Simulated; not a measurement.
The reference is Bi2Te3 in the Bi2Te3 type structure (space group R-3m, No. 166; a = 4.3945 Å, c = 31.3843 Å (hexagonal axes)).

Method: r2SCAN+rVV10 (PAW, without spin-orbit coupling).

Base values:

| Quantity | Value |
|---|---|
| Valence-band top at Γ | 0.00, -0.85, -0.85 eV |
| Lattice parameter a | 4.395 Å |
| Electron mass | 0.43 mₑ along c, 0.090 mₑ across (at Γ) |

Now apply this change: every Te is replaced by Se, then cell and atoms are relaxed.

Tabulated Pauling electronegativity and covalent radius: Te 2.10, 1.38 Å; Se 2.55, 1.20 Å.

**Question.** What happens to the valence-band top at Γ, lattice parameter a and electron mass?

**Answer.** The valence-band top at Γ (three highest levels, from the VBM) goes from 0.00, -0.85, -0.85 eV to 0.00, -1.23, -1.23 eV; the lattice parameter a drops by 0.250 Å (4.395 Å → 4.145 Å); the electron mass goes from 0.43 mₑ along c, 0.090 mₑ across (at Γ) to 0.45 mₑ along c, 0.11 mₑ across (at Γ).

With Bi and Te present, leaving out spin-orbit coupling can change the band edges. The levels and masses belong to the bands next to the band gap. Masses are band curvatures over ±0.01 Å⁻¹ around the edge. Whether these cells are dynamically stable was not tested.
